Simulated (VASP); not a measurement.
## ZrO2: stress against strain

ZrO2 (fluorite, Fm-3m, 10.843 Å³/atom and stress up to 0.24 GPa in the relaxed cell, cube axes along x, y and z) under an equal strain ε along x and y, with z held. PBEsol in VASP (plane waves, PAW), 600 eV, 10×10×10 Γ-centred mesh, Gaussian smearing 0.05 eV; ions are relaxed, or left where forces stay under 0.02 eV/Å, within the symmetry of each cell. Stress is positive for a compressed cell.

Here s stands for strain and y for stress xx.

```
strain (%)  stress xx (GPa)
----------  ---------------
-2.50                     ?
-1.00                  6.61
-0.50                  3.11
0.00                  -0.24
0.50                  -3.45
1.00                  -6.51
```

Question: Fit y against s with a straight line, and predict the withheld value at s = -2.50.

Answer: Means: s 0, y -0.096. About the means, the sum of products is -16.400 and the sum of squares of s is 2.5000; the slope is their ratio. Least squares gives y = -0.096 - 6.5600·s. Residuals (row less fit): 0.146, -0.074, -0.144, -0.074, 0.146; standard error 0.157 (degrees of freedom: 3). The slope gives the elastic constants C11 + C12 = 656 ± 10 GPa (± standard error of the fit, which holds the terms cut off). At the withheld row, y = -0.096 - 6.5600 × (-2.5) = 16.304 GPa. The calculation gives 18.09 GPa, 1.786 GPa above the prediction (7.3 % of the range of y in the table). The row lies outside the fitted rows, so this is an extrapolation. From the scatter of the fitted rows alone, a prediction at this place has a standard error of 0.303 GPa, so the miss is 5.9 times that.

A polynomial of degree 2 through the 7 other runs of the series gives 18.05 there, so most of the miss is curvature that the fit leaves out. The primitive cell can neither tilt nor turn polar against its symmetry, as such crystals can under strain. ZrO2 is here the high-temperature cubic form, which is unstable at 0 K; the monoclinic form is the stable one. Rows are the converged runs of the series near zero and its far end, less any whose ions stayed unrelaxed beside relaxed ones; series whose fitted rows scatter by over a few per cent of the range, as at a crossing or softening among them, aren't shown in this form. Most that stay on the fit to the last digits aren't either.
